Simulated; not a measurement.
# Band edges of zincblende CdSe (F-43m) under hydrostatic pressure

Cell and atoms are relaxed with r2SCAN to each stress (compression positive); bands and masses by r2SCAN with spin-orbit coupling, rigid bands (plane waves, PAW).

```yaml
crystal:
  lattice:
    - [0.00000, 3.06679, 3.06679]
    - [3.06679, 0.00000, 3.06679]
    - [3.06679, 3.06679, 0.00000]
  atoms:
    - { symbol: Cd, position: [0.00000, 0.00000, 0.00000] }
    - { symbol: Se, position: [0.75000, 0.75000, 0.75000] }
```

| stress (GPa) | ln(V/V₀) (%) | gap (eV) | mean mₑ* |
|---|---|---|---|
| -2.00 | 4.27 | 0.828 | 0.098 |
| 0 | 0 | 0.925 | 0.103 |
| 2.00 | -3.56 | 1.005 | 0.107 |
| 5.00 | -8.07 | 1.103 | 0.111 |
| 10.00 | -14.07 | 1.231 | 0.117 |

 Masses are conductivity masses at 300 K in electron masses, harmonic means over x, y and z.

**Question.** Estimate the bulk modulus from the two loads next to zero.

**Answer.** B ≈ −Δp/Δln V = 4.00 GPa/7.83 % = 51 GPa (r2SCAN), a mean over this interval.

**Question.** How fast does the gap move on either side of zero load?

**Answer.** Under tension, (0.828 − 0.925) eV over -2.00 GPa = 49 meV/GPa, or about -2.3 eV per unit ln V; under compression, (1.005 − 0.925) eV over 2.00 GPa = 40 meV/GPa, or about -2.2 eV per unit ln V. The two slopes part by 9 meV/GPa: the gap rises more slowly as pressure grows, and the rows at 5 and 10 GPa continue this trend. Per unit ln V the slopes are nearly equal, so most of the difference comes from the crystal stiffening under compression.

Masses are those of dilute carriers in rigid bands with one relaxation time, without polarons. Third decimals of gaps are kept for the arithmetic. Every relaxation keeps the zincblende phase (space group F-43m under this load), so a transition, a distortion that breaks the symmetry or fracture can't show.
